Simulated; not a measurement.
For CsCl-type AlPd (structure not from a measured cell), PBE (PAW) gives:

```
Item                        Value
-------------------  ------------
lattice parameter a       3.076 Å
bulk modulus B0           155 GPa
cohesive energy      4.44 eV/atom
```

Problem. What does r²SCAN (PAW) give for the same quantities?

Solution. 
- lattice constant a: 3.052 Å (drops by 0.8 %)
- bulk modulus: 170 GPa (increases by 9.7 %)
- cohesive energy: 4.73 eV/atom (goes up by 0.29 eV/atom)

Changes are worked out from the printed values.

Unless a cell is named, each level is at its own relaxed cell (PBE 14.55, r²SCAN 14.21 Å³/atom).

Caveats: the bulk modulus is −V dP/dV from two relaxed cells at ±2 % in volume (PBE, r²SCAN); the relaxation could not lower the start's symmetry, so the cell can be a saddle point above a distorted one (PBE, r²SCAN). The program's density-functional and Hartree–Fock values are scalar-relativistic unless marked +SOC, with PAW data made under PBE.
